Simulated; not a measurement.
Start of a relaxation of (Al,Ti)N alloy cell Al5Ti3N8 (rock salt start), prepared with a machine-learned potential:

```xyz
16
Lattice="0.0000 4.1590 4.1590 4.1904 0.0000 4.1590 4.1904 4.1590 0.0000" Properties=species:S:1:pos:R:3 pbc="T T T"
Ti     0.0000     0.0016     0.0002
Al     2.0952     2.0794     0.0002
Al     2.0952     0.0017     2.0794
Ti     4.1906     2.0777     2.0785
Al     0.0003     2.0772     2.0782
Al     2.0951     4.1608     2.0794
Al     2.0951     2.0794     4.1593
Ti     4.1904     4.1607     4.1594
N      2.0368     2.0805     2.0802
N      4.1903     4.2272     2.0799
N      4.1903     2.0803     4.2274
N      6.2858     4.1558     4.1586
N      2.0953     4.1563     4.1585
N      4.1904     6.2393     4.0905
N      4.1903     4.0903     6.2389
N      6.3441     6.2395     6.2391
```

Calculation: PBE (plane waves to 420 eV, PAW). Scalar-relativistic, without spin–orbit coupling; the runs are not spin-polarised. Its k-point mesh 5×5×5, Fermi–Dirac width 0.05 eV.

Held fixed: nothing of the cell; free forces relaxed under 0.03 eV/Å.

Question: What does it relax into, and how much energy is released?

Answer: The energy falls by 0.020 eV, and the end has space group I4/mmm.

```xyz
16
Lattice="0.0000 4.1494 4.1494 4.1758 0.0000 4.1494 4.1758 4.1494 0.0000" Properties=species:S:1:pos:R:3 pbc="T T T"
Ti     0.0000    -0.0001    -0.0002
Al     2.0879     2.0749     0.0000
Al     2.0879     0.0001     2.0747
Ti     4.1758     2.0748     2.0748
Al     0.0000     2.0746     2.0746
Al     2.0880     4.1495     2.0747
Al     2.0879     2.0749     4.1494
Ti     4.1758     4.1495     4.1496
N      2.0458     2.0746     2.0747
N      4.1758     4.2072     2.0747
N      4.1758     2.0747     4.2072
N      6.2637     4.1493     4.1494
N      2.0879     4.1494     4.1494
N      4.1758     6.2241     4.0916
N      4.1758     4.0915     6.2241
N      6.3059     6.2240     6.2241
```
